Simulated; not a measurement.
Start of a relaxation of Y-slab on WTe2 (a run towards one local minimum of the spacing) (WTe2 trigonal-prismatic (1H), a metastable form; layers strained to one cell):

```yaml
crystal:
  lattice:
    - [3.51016, 0.00000, 0.00000]
    - [-1.75508, 3.03989, 0.00000]
    - [0.00000, 0.00000, 32.95000]
  atoms:
    - { symbol: Te, position: [0.66667, 0.33333, 0.27314] }
    - { symbol: W, position: [0.33333, 0.66667, 0.32807] }
    - { symbol: Te, position: [0.66667, 0.33333, 0.38300] }
    - { symbol: Y, position: [0.66667, 0.33333, 0.47102] }
    - { symbol: Y, position: [0.00000, 0.00000, 0.55630] }
    - { symbol: Y, position: [0.66667, 0.33333, 0.64158] }
    - { symbol: Y, position: [0.00000, 0.00000, 0.72686] }
```

Level of theory: PBE (plane waves to 420 eV, PAW). Scalar-relativistic, without spin–orbit coupling. Its k-point mesh 15×15×1, Fermi–Dirac width 0.05 eV. A dipole correction is on.

Without a dispersion term the force test is met over a range of spacings. Held fixed: the whole cell; x and y of atoms 6, 7 are held; free forces relaxed under 0.012 eV/Å.

**Question.** What does it relax into, and how much energy is released?

**Answer.** The energy falls by 0.174 eV, and the end has space group P3m1, which the start had and the run cannot lower; the largest move of an atom within the cell is 0.314 Å (Y7).

```yaml
crystal:
  lattice:
    - [3.51016, 0.00000, 0.00000]
    - [-1.75508, 3.03989, 0.00000]
    - [0.00000, 0.00000, 32.95000]
  atoms:
    - { symbol: Te, position: [0.66667, 0.33333, 0.26424] }
    - { symbol: W, position: [0.33333, 0.66667, 0.31982] }
    - { symbol: Te, position: [0.66667, 0.33333, 0.37599] }
    - { symbol: Y, position: [0.66667, 0.33333, 0.47277] }
    - { symbol: Y, position: [0.00000, 0.00000, 0.56061] }
    - { symbol: Y, position: [0.66667, 0.33333, 0.65015] }
    - { symbol: Y, position: [0.00000, 0.00000, 0.73640] }
```
